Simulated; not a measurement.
A junction of AlAs and MgSe (wurtzite type) with the (10-10) plane, the lattice of AlAs, plain interfaces has a valence offset of -1.47 eV and a conduction offset of -0.29 eV (MgSe less AlAs; cell of 4/4 layers).

Plane-wave PAW runs of the program at 420 eV without spin–orbit coupling: superlattices relaxed at PBE give the line-up of the potential, and HSE06 the edges of the strained bulks, on coarser meshes and at the points of PBE's edges. Conduction edges are the lowest valleys, and lattices are PBE's, which mostly lie over measured ones. Materials are held in the type named, stable or not.

The pair is picked from cases where an offset moves by 0.05 eV or more; larger jumps than 0.2 eV per 1 % of strain, or 0.6 eV, are left out as doubtful line-ups.

Task: How do they change on going to the (11-20) plane (cell of 7/7 layers)?

Result: The valence offset moves by -0.05 eV to -1.52 eV, and the conduction offset moves by -0.10 eV to -0.39 eV.
